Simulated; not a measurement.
# SrTiO3, response to strain

Consider SrTiO3 in the cubic perovskite structure (space group Pm-3m, No. 221; a = 3.854 Å). Axes: x, y, z lie along the cube axes.

Strains are applied to the cell and any free atomic positions relax; under biaxial strain the out-of-plane vector relaxes too.

Calculations: LDA (PAW, spin-orbit coupling left out).

Notes on the quantities. in-plane stress: mean in-plane stress (compression positive).

```csv
case,in-plane stress,band gap,smallest direct gap
base,–,1.85 eV,2.17 eV
"biaxial strain −3.00 %, plane normal [001], relaxed out of plane",+15.2 GPa,1.80 eV,2.15 eV
"biaxial strain −2.40 %, plane normal [001], relaxed out of plane",+11.8 GPa,1.81 eV,2.16 eV
"biaxial strain −1.80 %, plane normal [001], relaxed out of plane",+8.5 GPa,1.82 eV,2.16 eV
"biaxial strain −1.20 %, plane normal [001], relaxed out of plane",___,___,2.17 eV
"biaxial strain −0.60 %, plane normal [001], relaxed out of plane",+2.7 GPa,1.84 eV,2.17 eV
```

Task: Some entries are withheld; estimate them.

Result: 
- biaxial strain −1.20 %, plane normal [001], relaxed out of plane, in-plane stress: +5.5 GPa
- biaxial strain −1.20 %, plane normal [001], relaxed out of plane, band gap: 1.83 eV

Whether these cells are dynamically stable was not tested. All final runs are without spin polarisation. Many cubic perovskites are stable only at high temperature; tilts and polar distortions were not tested.
